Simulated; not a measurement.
Take Fe in the bcc (W type) structure (space group Im-3m, No. 229; a = 2.832 Å; ferromagnetic) as the base.

The other end (x = 1) is Cr in the bcc (W type) structure (space group Im-3m, No. 229; non-magnetic): 11.55 Å³/atom, gap zero.

Level of theory: plane-wave PAW DFT at the PBE level (unnamed code 420 eV), no spin-orbit coupling.

Before the change:

| Quantity | Value |
|---|---|
| Shortest interatomic distance | 2.452 Å |

Modification: Cr replaces 50.0 % of the Fe, ordered in a cell of 4 atoms (starting symmetry Imma) and fully relaxed.

Tabulated Pauling electronegativity and covalent radius: Fe 1.83, 1.32 Å; Cr 1.66, 1.39 Å.

Starting cell:

```yaml
crystal:
  lattice:
    - [0.00000, 0.00000, -2.83991]
    - [-2.83991, 2.83991, 0.00000]
    - [4.25987, 1.41996, 1.41996]
  atoms:
    - { symbol: Fe, position: [0.00000, 0.00000, 0.00000] }
    - { symbol: Cr, position: [0.50000, 0.50000, 0.00000] }
    - { symbol: Cr, position: [0.25000, 0.75000, 0.50000] }
    - { symbol: Fe, position: [0.75000, 0.25000, 0.50000] }
```

### Question
Predict the new mixing energy.

### Answer
The mixing energy amounts to +0.13 eV/atom (to 0.01 eV only: unlike meshes or grids).

### Question
What does the calculation give for the shortest interatomic distance after the change?

### Answer
The shortest interatomic distance decreases by 0.107 Å (2.452 Å → 2.345 Å).

The magnetic state is the one reached from the starting moments; the real material's order can differ, and small cells can't hold many antiferromagnetic ones. Each cell is one ordered arrangement of few atoms, which overstates ordering effects compared with a random alloy. Stability against distortions was not tested. Starting moments died away, wholly or in part, for Fe → Cr; another magnetic solution may exist. Spin-polarised in the final run: CrFe and base; the other runs are not. Real Cr is antiferromagnetic at low temperature and ambient pressure, an order that this cell doesn't hold.
